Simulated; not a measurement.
Consider this model of liquid or glassy (it is in mid-quench) Si24O48H2. The frame is taken from the quench, at a set temperature of 2320 K (mean kinetic temperature of the ramp that ends there 2420 K), run with the CHGNet potential and a short-range wall. O atoms were pushed apart under 1.9 Å during the dynamics, to hinder bonds among them. The volume is set by the preparation, not predicted. It is a model cell: composition and starting density were chosen by hand, and all elements were melted together. Formal charges leave 2 electrons over. The stretch lasted under a few ps.

```
CELL_PARAMETERS angstrom
     10.34794     0.00000     0.00000
      0.00000    10.34794     0.00000
      0.00000     0.00000    10.34794
ATOMIC_POSITIONS crystal
  Si 0.94168 0.07107 0.23395
  Si 0.69941 0.11794 0.80532
  Si 0.69046 0.95959 0.32378
  Si 0.06849 0.39902 0.64166
  Si 0.36442 0.44021 0.73546
  Si 0.60422 0.77086 0.02548
  Si 0.47057 0.04878 0.94599
  Si 0.28706 0.61264 0.25455
  Si 0.95350 0.97582 0.93063
  Si 0.20264 0.37080 0.95313
  Si 0.30199 0.31020 0.24890
  Si 0.13717 0.15462 0.42433
  Si 0.55928 0.90201 0.60387
  Si 0.88296 0.71465 0.99085
  Si 0.23589 0.91889 0.59117
  Si 0.85864 0.60145 0.26997
  Si 0.58505 0.70065 0.23730
  Si 0.56138 0.62831 0.71172
  Si 0.84855 0.31622 0.15843
  Si 0.25045 0.09522 0.88938
  Si 0.58792 0.24445 0.31819
  Si 0.95214 0.43792 0.90875
  Si 0.62450 0.34881 0.63823
  Si 0.06746 0.67488 0.46398
  O  0.40069 0.89223 0.59947
  O  0.24516 0.24985 0.37659
  O  0.19051 0.24136 0.87792
  O  0.61766 0.86061 0.18507
  O  0.09627 0.04033 0.92327
  O  0.62977 0.00580 0.71442
  O  0.84335 0.03483 0.83079
  O  0.83883 0.96667 0.29784
  O  0.58461 0.28640 0.47834
  O  0.09710 0.47356 0.97854
  O  0.50509 0.88164 0.97111
  O  0.60102 0.14045 0.93240
  O  0.73180 0.76599 0.95850
  O  0.85425 0.55963 0.92099
  O  0.32469 0.46274 0.24667
  O  0.43729 0.25516 0.25142
  O  0.38876 0.07615 0.79725
  O  0.98180 0.37865 0.77391
  O  0.62599 0.75777 0.63219
  O  0.34525 0.09568 0.01732
  O  0.41778 0.58462 0.70087
  O  0.91258 0.44960 0.22515
  O  0.12579 0.81078 0.50257
  O  0.53820 0.65210 0.09570
  O  0.46446 0.33683 0.69039
  O  0.68187 0.31597 0.19799
  O  0.05944 0.56918 0.58082
  O  0.90617 0.02351 0.09315
  O  0.07978 0.07640 0.30753
  O  0.05645 0.25642 0.52352
  O  0.88672 0.32598 0.00797
  O  0.90604 0.69412 0.14263
  O  0.98279 0.82164 0.93150
  O  0.21857 0.87932 0.73480
  O  0.62820 0.50306 0.64128
  O  0.54346 0.65063 0.86935
  O  0.22984 0.30705 0.11570
  O  0.15729 0.64214 0.32818
  O  0.21837 0.41417 0.67095
  O  0.59981 0.08994 0.28841
  O  0.88457 0.20663 0.26474
  O  0.20683 0.06251 0.53426
  O  0.65099 0.89666 0.46381
  O  0.69582 0.62430 0.31106
  O  0.42995 0.68499 0.27968
  O  0.71587 0.25550 0.74258
  O  0.33280 0.43308 0.91194
  O  0.90931 0.68979 0.40399
  H  0.45357 0.59815 0.90423
  H  0.13348 0.90467 0.78480
```

Method: PBE, scalar-relativistic without spin-orbit coupling (plane waves to 420 eV, PAW). Sampling: the zone centre alone; Fermi-Dirac width 0.1 eV; no spin polarisation.

Question: What static pressure (without the ions' kinetic part) does the frame have on this sampling and cutoff?

Answer: -1.03 GPa

Question: Predict the force on each atom.

Answer: 
```csv
atom,Fx,Fy,Fz
Si1,-0.31,-2.93,0.52
Si2,-0.04,-3.90,0.78
Si3,-3.38,0.72,-0.59
Si4,0.16,0.23,-4.18
Si5,-3.08,0.40,1.89
Si6,-5.86,2.93,-1.91
Si7,2.45,-3.06,-2.75
Si8,2.26,0.02,-1.75
Si9,-0.85,3.15,2.68
Si10,2.82,-2.64,6.21
Si11,-1.52,2.05,-1.48
Si12,0.21,2.26,4.41
Si13,1.72,-0.17,0.20
Si14,-2.16,-2.46,-1.04
Si15,0.62,-1.20,-4.07
Si16,0.58,0.79,1.17
Si17,-4.17,-0.24,2.15
Si18,2.50,2.49,-0.97
Si19,-3.55,2.37,2.62
Si20,-0.92,1.34,-0.14
Si21,-1.43,1.17,-1.98
Si22,-0.30,0.80,4.26
Si23,-3.31,-2.41,-1.42
Si24,-1.43,-0.95,-1.77
O25,0.30,0.36,-1.43
O26,-0.30,0.32,0.17
O27,-0.55,-1.54,-2.17
O28,1.34,-1.62,2.46
O29,1.60,-1.02,-1.17
O30,-1.04,-0.55,-1.75
O31,-0.17,0.61,0.95
O32,1.02,-0.31,1.59
O33,1.72,0.43,0.32
O34,-3.94,1.56,-1.07
O35,-0.61,3.16,-0.67
O36,0.46,-0.98,0.03
O37,6.81,0.44,-1.47
O38,1.40,2.37,0.19
O39,0.24,2.45,1.73
O40,6.80,-1.68,0.78
O41,-1.48,-0.71,1.56
O42,0.09,-0.72,-3.25
O43,-2.06,-2.19,2.64
O44,-1.54,-0.39,2.97
O45,-4.53,-1.10,-1.40
O46,-1.33,2.23,0.90
O47,2.31,3.16,2.08
O48,1.80,-1.18,-0.53
O49,2.38,-1.67,-0.20
O50,1.02,0.02,0.73
O51,-0.50,-2.61,0.54
O52,1.52,-0.81,-4.89
O53,-0.74,-1.78,-1.34
O54,-1.10,2.04,1.89
O55,0.07,-0.58,-0.82
O56,-0.51,-0.45,0.88
O57,-0.65,-1.01,-0.34
O58,-3.73,0.47,4.73
O59,2.74,0.46,0.18
O60,-1.77,-1.39,1.66
O61,-2.36,-0.59,-3.72
O62,-1.81,-0.02,2.15
O63,2.34,-0.15,1.09
O64,1.92,-1.95,1.17
O65,0.04,2.16,-0.45
O66,0.10,-1.58,0.24
O67,-0.93,1.66,-0.86
O68,2.01,-0.87,-0.81
O69,-0.15,0.93,2.68
O70,-0.40,2.97,-2.60
O71,3.69,2.33,-4.29
O72,1.89,-2.13,-1.37
H73,3.29,1.83,-1.06
H74,2.28,-1.12,-1.48
```
(forces in eV/Å)
